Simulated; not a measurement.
ZnS (F-43m), PBEsol with spin-orbit coupling, rigid bands: N_v = 4.84e19 cm⁻³ at 300 K and a hole conductivity mass of 0.843 mₑ.

Problem. For 1e17 holes per cm³ at 300 K, place the Fermi level, estimate the Seebeck coefficient of a parabolic band with constant τ, and give mobility and conductivity for τ = 5 fs.

Solution. The level lies k_BT ln(N_v/p) = 0.160 eV above the valence-band maximum. S ≈ +(k_B/e)[ln(N_v/p) + 5/2] = 748 μV/K, against 777 μV/K from the full bands (mean over directions). μ = eτ/m = 10.4 cm²/(V·s) and σ = peμ = 0.167 S/cm. τ is assumed, not computed.

Band transport and this doping are assumed; polarons and phonon drag are left out.
